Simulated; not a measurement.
## Li2Se, response to strain

Consider Li$_{2}$Se in the anti-fluorite structure (space group Fm-3m, No. 225; a = 6.006 Å). Axes: x, y, z lie along the cube axes.

Strains are applied to the cell and any free atomic positions relax.

The values are results of Kohn–Sham DFT with the PBE functional, run with PAW and 420 eV plane waves, spin-orbit coupling left out, not measurements.

Notes on the quantities. energy relative to the base: free energy F.

| uniaxial strain ε_zz (%) | energy relative to the base (meV/atom) |
|---|---|
| 0 | 0.0 |
| 0.5 | 0.1 |
| 1 | 0.4 |
| 1.5 | ? |
| 2 | 1.5 |
| 2.5 | 2.3 |
| 3 | 3.3 |

**Question.** Fit ΔE = Aε² + Bε³ (ε in %) to the rows shown and predict the withheld row.

**Answer.** Least squares on the printed values gives A = 0.392 and B = -0.0086 meV/atom (largest residual 0.0 meV/atom); this predicts 0.9 meV/atom, and the run gives 0.8 meV/atom, in agreement.

No phonon test of stability was made.
